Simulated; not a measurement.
Base system: AlCr2C (space group P6_3/mmc, No. 194; a = 2.812 Å, c = 12.599 Å; non-magnetic).

All numbers come from PBEsol, scalar-relativistic without spin-orbit coupling.

One change was made to it. Results:

The lattice parameter a drops by 0.248 Å, from 2.812 Å to 2.564 Å; the c/a ratio grows by 1.849 to 6.330.

**Question.** What was done to the base?
A. Al → Si
B. C → Be
C. C → O

**Answer.** B, C → Be. For comparison, the lattice parameter a in the other runs: C → O gives 2.703 Å; Al → Si gives 2.835 Å.

Whether these cells are dynamically stable was not tested. As relaxed here, BeAlCr2 and AlCr2O are hypothetical phases, not in the database extracts checked. Starting moments died away, wholly or in part, for C → Be, the base, C → O and Al → Si; another magnetic solution may exist. No Hubbard U is applied and the magnetic state is the run's own (AlCr2O ferromagnetic); an antiferromagnetic order of the Cr atoms may lie lower, so moments and cell shapes can be off. Spin-polarised in the final run: AlCr2O and Cr2SiC; the other runs are not. BeAlCr2 changed shape or symmetry markedly on relaxing and may have left the parent's structure type.
